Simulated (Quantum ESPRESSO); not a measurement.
Troubleshooting Quantum ESPRESSO: a failed run on CdIn₂S₄ (Fd-3m, 14 atoms in the cell). The aim is a self-consistent single point with DFT, PBE, plane waves, GBRV 1.5 ultrasoft (PBE) pseudopotentials.

Input:

```fortran
&control
   calculation = 'scf'
   prefix = 'cdin2s4'
   outdir = './tmp/'
   pseudo_dir = './'
   tprnfor = .true.
   tstress = .true.
/
&system
   ibrav = 0
   nat = 14
   ntyp = 3
   ecutwfc = 40
   ecutrho = 200
   occupations = 'smearing'
   smearing = 'fermi-dirac'
   degauss = 0.0036749
/
&electrons
   conv_thr = 1.0e-11
/
ATOMIC_SPECIES
Cd   112.4140  cd_pbe_v1.uspp.F.UPF
In   114.8180  in_pbe_v1.4.uspp.F.UPF
S     32.0600  s_pbe_v1.4.uspp.F.UPF
ATOMIC_POSITIONS crystal
Cd    0.0000000000    0.0000000000    0.0000000000
Cd    0.2500000000    0.2500000000    0.2500000000
In    0.6250000000    0.1250000000    0.6250000000
In    0.1250000000    0.6250000000    0.6250000000
In    0.6250000000    0.6250000000    0.1250000000
In    0.6250000000    0.6250000000    0.6250000000
S     0.3860000000    0.8420000000    0.3860000000
S     0.4080000000    0.8640000000    0.8640000000
S     0.3860000000    0.3860000000    0.8420000000
S     0.8640000000    0.4080000000    0.8640000000
S     0.3860000000    0.3860000000    0.3860000000
S     0.8640000000    0.8640000000    0.8640000000
S     0.8420000000    0.3860000000    0.3860000000
S     0.8640000000    0.8640000000    0.4080000000
K_POINTS automatic
5 5 5  0 0 0
```

Log, with long lists cut:

```
 %%%%%%%%%%%%%%%%%%%%%%%%%%%%%%%%%%%%%%%%%%%%%%%%%%%%%%%%%%%%%%%%%%%%%%%%%%%%%%
     Error in routine cell_base_init (1):
     ibrav=0: must read cell parameters
 %%%%%%%%%%%%%%%%%%%%%%%%%%%%%%%%%%%%%%%%%%%%%%%%%%%%%%%%%%%%%%%%%%%%%%%%%%%%%%

     stopping ...
```

Read the log: what does the program object to, and what is the fix?

The fault is no cell vectors for a free lattice. A free lattice needs its vectors. To fix it, add the cell. The program stopped before any SCF iteration.

An input that runs soundly differs in these lines (not the only fix; some lines may just follow from the change or write a value another way):
```diff
+CELL_PARAMETERS angstrom
+   0.0000000000     5.4200000000     5.4200000000
+   5.4200000000     0.0000000000     5.4200000000
+   5.4200000000     5.4200000000     0.0000000000
```

With that input, the run converged in 12 iterations: free energy E − TS -13017.1572 eV; top of the valence band (on the code's own zero) 6.47 eV; gap on the k-point mesh 1.35 eV; pressure 3.59 GPa; largest force (vector length) 0.513 eV/Å (DFT, PBE, plane waves, GBRV 1.5 ultrasoft (PBE) pseudopotentials).

On the sound input: the starting cell has typed, rounded lattice constants, without a prior relaxation at this level. With a pressure of about 4 GPa the cell is away from its equilibrium volume at this level.
